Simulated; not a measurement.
Co on the 1x1 (0001) surface of hcp Ti, one in a 2x2 cell, energies for each (29.9 Å²). Energies are against an atom of hcp Co, ferromagnetic, without zero-point or thermal terms; each row is named by its start.

Level of theory: PBE (plane waves to 420 eV, PAW).

Problem. Which site binds most strongly?
A) top Ti
B) hollow Ti-Ti-Ti over Ti at depth 2.2 Å
C) hollow Ti-Ti-Ti

Solution. C, hollow Ti-Ti-Ti. Adsorption energies: hollow Ti-Ti-Ti -0.01 eV; hollow Ti-Ti-Ti over Ti at depth 2.2 Å 0.14 eV; top Ti 1.00 eV.
